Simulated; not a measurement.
An input (PBEsol (PAW; 420 eV plane waves; no spin-orbit coupling)):

Input:
```yaml
crystal:
  lattice:
    - [3.2779658427, 0, 0]
    - [-1.6389829213, 2.756118148, 0]
    - [0, 0, 5.123517325]
  atoms:
    - { symbol: Zr, position: [0.6666666667, 0.3333333333, 0.75] }
    - { symbol: Zr, position: [0.3333333333, 0.6666666667, 0.25] }
basis: { ecutwfc: 420, ecutrho_ratio: 4, xc_grid: 2, fft_grid_basis: typed }
kpoints: { mp_grid: { grid: [21, 21, 11] } }
hamiltonian:
  xc: pbesol
  dispersion: none
  pseudopotentials: { kind: paw }
scf: { occupations: { method: fermi_dirac, width: 0.1 }, convergence: { dr2_threshold: 0.0000000002 } }
relax: { f_tol: 0.005, max_steps: 50 }
output: { forces: true, stress: true }
checkpoint: { write: state.ck, write_every: 1000 }
```

Which symmetry and how many k-points will the program report, and about how many plane waves at Γ?

Space group Cmcm (ITA 63) with 8 operations, k-points 726 of 4851, and 913 plane waves at Γ.

And the final pressure?

-2.73 GPa (compression positive).

The cells carry an imposed strain or load. Stability against distortions was not tested. The final runs are not spin-polarised. The cell was made from Zr in the hcp (Mg type) structure (space group P6_3/mmc, No. 194) by this change: uniaxial strain ε_xx = +3.00 %.
